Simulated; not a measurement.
Starting geometry of a relaxation of a model of amorphous Ge24Se36, as a machine-learned potential (CHGNet) left it. It is a model cell: composition and starting density were chosen by hand, and all elements were melted together.

```
CELL_PARAMETERS angstrom
     12.02007     0.00000     0.00000
      0.00000    12.02007     0.00000
      0.00000     0.00000    12.02007
ATOMIC_POSITIONS crystal
  Ge 0.72292 0.65070 0.98898
  Ge 0.48049 0.57042 0.17665
  Ge 0.00363 0.92492 0.66278
  Ge 0.11991 0.44373 0.91143
  Ge 0.61488 0.95455 0.96689
  Ge 0.97146 0.86125 0.41802
  Ge 0.29196 0.35017 0.61422
  Ge 0.40296 0.08489 0.12571
  Ge 0.92727 0.05166 0.92530
  Ge 0.00939 0.56046 0.11674
  Ge 0.80034 0.40568 0.86739
  Ge 0.57233 0.85060 0.29351
  Ge 0.51778 0.29798 0.00748
  Ge 0.79508 0.34834 0.29764
  Ge 0.42721 0.77602 0.52353
  Ge 0.80714 0.31554 0.61866
  Ge 0.14502 0.19274 0.46920
  Ge 0.44368 0.16793 0.47958
  Ge 0.19307 0.01320 0.90452
  Ge 0.05292 0.20151 0.13699
  Ge 0.75987 0.05369 0.42917
  Ge 0.24695 0.71967 0.32959
  Ge 0.43480 0.86546 0.81599
  Ge 0.52233 0.46996 0.68223
  Se 0.63016 0.91385 0.48863
  Se 0.96937 0.23351 0.32112
  Se 0.07883 0.96857 0.06064
  Se 0.64841 0.29973 0.74780
  Se 0.23785 0.86091 0.77848
  Se 0.43424 0.87393 0.02327
  Se 0.65313 0.20341 0.35687
  Se 0.85118 0.11708 0.59625
  Se 0.27395 0.64221 0.50909
  Se 0.51099 0.71448 0.71092
  Se 0.88449 0.77977 0.57607
  Se 0.34169 0.19409 0.96232
  Se 0.79837 0.45170 0.47855
  Se 0.45839 0.39322 0.49795
  Se 0.46905 0.37264 0.19084
  Se 0.04527 0.63441 0.93532
  Se 0.89000 0.23124 0.01690
  Se 0.12915 0.95596 0.50016
  Se 0.77859 0.59895 0.80696
  Se 0.29747 0.17552 0.32998
  Se 0.35667 0.88866 0.32757
  Se 0.06940 0.11835 0.78691
  Se 0.56820 0.00924 0.78178
  Se 0.04254 0.70893 0.30521
  Se 0.13926 0.39746 0.49757
  Se 0.80229 0.52836 0.12769
  Se 0.95900 0.37665 0.73597
  Se 0.31896 0.15355 0.64537
  Se 0.14798 0.39467 0.11606
  Se 0.57980 0.64688 0.33126
  Se 0.32540 0.45895 0.77730
  Se 0.29428 0.63929 0.15485
  Se 0.61890 0.11517 0.08810
  Se 0.86569 0.96520 0.28505
  Se 0.53267 0.59380 0.98444
  Se 0.77752 0.84333 0.01525
```

All values below come from PBE, scalar-relativistic without spin-orbit coupling, PAW (unnamed code default set, large-core Se) (plane waves to 420 eV). Sampling: one k-point at (1/4, 1/4, 1/4); Fermi-Dirac width 0.05 eV; no spin polarisation. The cell is held.

Bonds are counted up to Ge-Ge 2.85 Å, Ge-Se 2.94 Å, Se-Se 2.76 Å.

**Question.** What does the relaxation do?

**Answer.** The energy falls by 62 meV/atom in 30 steps, and the largest force component goes from 0.78 to 0.024 eV/Å. The calculation finished and met its thresholds. Stress components of up to 1.2 GPa stay. Mean coordination at one set of cut-offs (metal atoms count anions alone where O, N, F or Cl are present): Ge 3.46 to 3.67, Se 2.31 to 2.39.

**Question.** Which 6 atoms move most, and how (Å, apart from the cell's own change and a common shift)?

**Answer.** 
| atom | dx | dy | dz |
|---|---|---|---|
| Se34 | -1.28 | -0.51 | 0.75 |
| Ge15 | 0.54 | -0.95 | 0.61 |
| Se57 | -0.88 | -0.30 | 0.77 |
| Se35 | 1.01 | 0.27 | 0.27 |
| Ge8 | -0.94 | -0.40 | 0.21 |
| Se46 | -0.18 | 0.88 | 0.42 |
